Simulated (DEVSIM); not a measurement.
Device: TiN/AlN/p-Si capacitor, at 300 K.

```csv
layer (left to right),material,thickness (nm),Na (cm⁻³)
1,AlN,29.0,-
2,Si,6100,8.9e15
```

Metal gate on the left, work function 4.7 eV. Fixed charge at the semiconductor interface -1.7e11 cm⁻² (in units of +e); no interface traps.

This is a model device: material constants are rounded textbook-type values typed into the input, and sizes, dopings and lifetimes were drawn at random. Values at 300 K.

| parameter | AlN | Si |
|---|---|---|
| gap (eV) | 6.1 | 1.124 |
| affinity (eV) | 1.9 | 4.05 |
| permittivity | 8.5 | 11.7 |
| Nc (cm⁻³) | - | 2.86e19 |
| Nv (cm⁻³) | - | 3.1e19 |

Model (solved in DEVSIM): 1D Poisson equation in equilibrium, Boltzmann statistics, complete ionisation; no quantum confinement or tunnelling. Metal contacts follow the ideal Schottky-Mott rule: no Fermi-level pinning, no interface dipoles.

Problem. Tabulate band edges, carrier densities and field at -1.6 V on the gate.

Solution. Energies count from the Fermi level of the right contact; mesh points crowd at the junctions.

```
x (μm)    Ec (eV)  Ev (eV)  n (cm⁻³)  p (cm⁻³)  field (V/cm)
--------  -------  -------  --------  --------  ------------
0.000       4.400   -1.700     < 1e2     < 1e2       -400000
0.001667    4.334   -1.766     < 1e2     < 1e2       -400000
0.005746    4.172   -1.928     < 1e2     < 1e2       -400000
0.01450     3.825   -2.275     < 1e2     < 1e2       -400000
0.02528     3.397   -2.703     < 1e2     < 1e2       -400000
0.02812     3.285   -2.815     < 1e2     < 1e2       -400000
0.02941     1.088   -0.036     < 1e2    7.8e18       -250000
0.03336     1.034   -0.090       120    9.4e17        -84000
0.04161     0.991   -0.133       650    1.8e17        -34000
0.06341     0.949   -0.175      3200    3.6e16        -11000
0.1167      0.922   -0.202      9300    1.3e16         -2200
0.3390      0.913   -0.211     13000    8.9e15           -12
0.8048      0.913   -0.211     13000    8.9e15           ≈ 0
1.968       0.913   -0.211     13000    8.9e15           ≈ 0
4.731       0.913   -0.211     13000    8.9e15           ≈ 0
5.570       0.913   -0.211     13000    8.9e15           ≈ 0
5.913       0.913   -0.211     13000    8.9e15           ≈ 0
6.043       0.913   -0.211     13000    8.9e15           ≈ 0
6.105       0.913   -0.211     13000    8.9e15           ≈ 0
6.120       0.913   -0.211     13000    8.9e15           ≈ 0
6.126       0.913   -0.211     13000    8.9e15           ≈ 0
6.129       0.913   -0.211     13000    8.9e15           ≈ 0
```
